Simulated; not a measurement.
A structure of C 10H (hchhhchchc) (a stacking that need not occur in nature) off equilibrium:

```
CELL_PARAMETERS angstrom
      2.52547     0.00000     0.00000
     -1.26273     2.18712     0.00000
      0.00000     0.00000    20.62035
ATOMIC_POSITIONS crystal
  C  0.00000 0.00000 0.00000
  C  0.00000 0.00000 0.07500
  C  0.66667 0.33333 0.10000
  C  0.66667 0.33333 0.17500
  C  0.33333 0.66667 0.20000
  C  0.33333 0.66667 0.27500
  C  0.66667 0.33333 0.30000
  C  0.66667 0.33333 0.37500
  C  0.33333 0.66667 0.40000
  C  0.33333 0.66667 0.47500
  C  0.66667 0.33333 0.50000
  C  0.66667 0.33333 0.57500
  C  0.00000 0.00000 0.60000
  C  0.00000 0.00000 0.67500
  C  0.66667 0.33333 0.70000
  C  0.66667 0.33333 0.77500
  C  0.33333 0.66667 0.80000
  C  0.33333 0.66667 0.87500
  C  0.66667 0.33333 0.90000
  C  0.66667 0.33333 0.97500
```

Computed with PBE (plane waves to 420 eV, PAW). Scalar-relativistic, without spin–orbit coupling. Its k-point mesh 9×9×2, Fermi–Dirac width 0.01 eV.

What forces act on the atoms (eV/Å, in the order given), and what is the pressure?


```
atom     Fx     Fy      Fz
----  -----  -----  ------
C1    0.000  0.000  -0.317
C2    0.000  0.000   0.317
C3    0.000  0.000   0.326
C4    0.000  0.000  -0.344
C5    0.000  0.000  -0.290
C6    0.000  0.000  -0.018
C7    0.000  0.000   0.027
C8    0.000  0.000  -0.027
C9    0.000  0.000   0.018
C10   0.000  0.000   0.290
C11   0.000  0.000   0.344
C12   0.000  0.000  -0.326
C13   0.000  0.000  -0.317
C14   0.000  0.000   0.317
C15   0.000  0.000   0.326
C16   0.000  0.000  -0.326
C17   0.000  0.000  -0.316
C18   0.000  0.000   0.316
C19   0.000  0.000   0.326
C20   0.000  0.000  -0.326
```

Pressure: 0.68 GPa.
